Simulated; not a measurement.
The parent structure is PbTiO$_{3}$ in the cubic perovskite structure (space group Pm-3m, No. 221; a = 3.919 Å).

Now apply this change: cell and atoms relaxed at a pressure of 9 GPa.

Computed with PBEsol, no spin-orbit coupling.

Base, band edges from the VBM (valence, conduction): M -0.42, 3.35; R -0.47, 3.67; X 0.00, 1.57; Γ -1.07, 1.57 eV.

Problem. Give the band edges at the high-symmetry points of the new zone, measured from its valence-band maximum.

Solution. 
```csv
point,valence edge (eV),conduction edge (eV)
Γ,-1.21,1.50
X,0.00,1.50
M,-0.59,3.41
R,-0.64,3.75
```

The gap is 1.50 eV, direct at X.

Spin-orbit coupling, missing from the scalar runs, can matter with Pb. Load acts through the strain it causes; cell and atoms are relaxed under it. Whether these cells are dynamically stable was not tested. No other phases were tried under pressure. The final runs are not spin-polarised. Many cubic perovskites are stable only at high temperature; tilts and polar distortions were not tested. This is not the structure that PbTiO3 has at room temperature and ambient pressure.
